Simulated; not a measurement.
Results of PBEsol (PAW) for CrN (P-6m2, No. 187; start mp-1183691).

Numerical settings: plane-wave cutoff 520 eV, 24×24×22 k mesh (along the axes of the cell as run), Fermi–Dirac smearing 0.05 eV, spin-polarised start, scalar-relativistic PAW data made under PBE.

Cell (relaxed at this level):

CrN is modelled in the hexagonal space group P-6m2 (No. 187), Pearson symbol hP2. Conventional cell: a = b = 2.6477 Å, c = 2.5689 Å, α = β = 90.00°, γ = 120.00°. Cr on 1f has 6 N at 1.997 Å (trigonal prismatic). N on 1c is surrounded by 6 Cr at 1.997 Å (trigonal prismatic). (Neighbours: up to the widest gap in distance over summed covalent radii, below 1.35, at either atom; cation-cation and far metal-metal contacts left out.)

Q: Estimate the bulk modulus B0 that the calculation returns.

A: 
bulk modulus B0: 387 GPa

The run finds no gap.

Note: the starting moments vanished in the run, and other orders were not tried; the bulk modulus is −V dP/dV from two relaxed cells at ±2 % in volume; the relaxation could not lower the start's symmetry, so the cell can be a saddle point above a distorted one.

Computed values are for the static lattice.

Computing time: about 4 core-minutes (a rough figure).

A start named mp-… is a Materials Project structure, which can be a computed phase never made.

The program is a first-principles code.
